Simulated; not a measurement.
Base system: Sr in the fcc (Cu type) structure (space group Fm-3m, No. 225).

```yaml
crystal:
  lattice:
    - [0.00000, 3.01446, 3.01446]
    - [3.01446, 0.00000, 3.01446]
    - [3.01446, 3.01446, 0.00000]
  atoms:
    - { symbol: Sr, position: [0.00000, 0.00000, 0.00000] }
```

Cartesian axes are those of the cell as printed.

Calculations: Kohn–Sham DFT with the PBE functional, run with PAW and 420 eV plane waves, no spin-orbit coupling.

For the base:

| Item | Value |
|---|---|
| Shortest interatomic distance | 426.3 pm |
| Band gap | zero |

One thing is altered: biaxial strain +1.50 %, plane normal [001], relaxed out of plane (Cartesian); in-plane vectors clamped, the third vector and the atoms free.

What happens to the energy relative to the base?

The energy rises by 0.7 meV/atom.

What does the calculation give for the shortest interatomic distance after the change?

The shortest interatomic distance decreases by 1.35 pm, from 426.3 pm to 425.0 pm.

What happens to the band gap?

The band gap is still zero.

No phonon test of stability was made.
